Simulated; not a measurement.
For BaSi₂ (P-3m1, No. 164; start mp-7655; the trigonal high-pressure phase, not the orthorhombic one stable at ambient pressure), LDA (PAW) gives:

| Item | Value |
|---|---|
| lattice constant a | 4.005 Å |
| c axis length | 5.155 Å |
| formation enthalpy | -0.457 eV/atom |

**Question.** What does PBEsol (PAW) give for the same quantities?

**Answer.** 
- lattice constant a: 4.035 Å (goes up by 0.7 %)
- lattice parameter c: 5.201 Å (increases by 0.9 %)
- formation enthalpy: -0.435 eV/atom (moves by +0.022 eV/atom)

Changes are worked out from the printed values.

Unless a cell is named, each level is at its own relaxed cell (LDA 23.88, PBEsol 24.44 Å³/atom).

Caveats: the relaxation could not lower the start's symmetry, so the cell can be a saddle point above a distorted one (LDA, PBEsol). The program's density-functional and Hartree–Fock values are scalar-relativistic unless marked +SOC, with PAW data made under PBE.

A start named mp-… is a Materials Project structure.
